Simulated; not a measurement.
A computed series for PbSe: response to strain

Start from PbSe in the rock salt structure (space group Fm-3m, No. 225; a = 6.218 Å). Axes: x, y, z lie along the cube axes.

Strains are applied to the cell and any free atomic positions relax; under biaxial strain the out-of-plane vector relaxes too.

All numbers come from PBE/PAW, without spin-orbit coupling.

Notes on the quantities. in-plane stress: mean in-plane stress (compression positive); energy relative to the base: free energy F.

```tsv
change	band gap	ratio −ε⊥/ε∥	in-plane stress	energy relative to the base
base	0.43 eV	–	–	0 meV/atom
biaxial strain −2.50 %, plane normal [001], relaxed out of plane	0.27 eV	0.21	+3.7 GPa	+16 meV/atom
biaxial strain −1.50 %, plane normal [001], relaxed out of plane	0.34 eV	0.21	+2.1 GPa	+5.6 meV/atom
biaxial strain −1.00 %, plane normal [001], relaxed out of plane	0.38 eV	0.21	+1.3 GPa	+2.4 meV/atom
biaxial strain −0.50 %, plane normal [001], relaxed out of plane	0.41 eV	–	+0.6 GPa	+0.6 meV/atom
biaxial strain +0.50 %, plane normal [001], relaxed out of plane	0.46 eV	–	-0.6 GPa	+0.6 meV/atom
biaxial strain +1.00 %, plane normal [001], relaxed out of plane	0.48 eV	0.22	-1.2 GPa	+2.3 meV/atom
biaxial strain +1.50 %, plane normal [001], relaxed out of plane	0.50 eV	0.22	-1.7 GPa	+5.0 meV/atom
biaxial strain +2.00 %, plane normal [001], relaxed out of plane	0.52 eV	0.21	-2.2 GPa	+8.7 meV/atom
biaxial strain +2.50 %, plane normal [001], relaxed out of plane	0.53 eV	0.21	-2.6 GPa	+13 meV/atom
```

Spin-orbit coupling, missing from the scalar runs, can matter with Pb. Whether these cells are dynamically stable was not tested. A zero or small gap of PbSe under biaxial strain −2.50 %, plane normal [001], relaxed out of plane can be the functional's error rather than a property of the material.
